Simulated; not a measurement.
## PbI2: response to strain

Take PbI2 in the CdI2 type structure (space group P-3m1, No. 164; a = 4.559 Å, c = 6.973 Å) as the base.

Strains are applied to the cell and any free atomic positions relax.

The values are results of PBE-D3(BJ)/PAW, scalar-relativistic without spin-orbit coupling, not measurements.

Computed cases, in order: isotropic strain −5.83 %; isotropic strain −0.68 %; the unstrained base; isotropic strain +4.78 %.

### Question
Between which two neighbouring cases does the gap turn between direct and indirect?

### Answer
Between the unstrained base (2.18 eV, direct at A) and isotropic strain +4.78 % (2.23 eV, indirect, H → A). The whole series: isotropic strain −5.83 %: 1.82 eV, direct at A; isotropic strain −0.68 %: 2.15 eV, direct at A; the unstrained base: 2.18 eV, direct at A; isotropic strain +4.78 %: 2.23 eV, indirect, H → A.

Spin-orbit coupling, missing from the scalar runs, can matter with I and Pb. Whether these cells are dynamically stable was not tested.
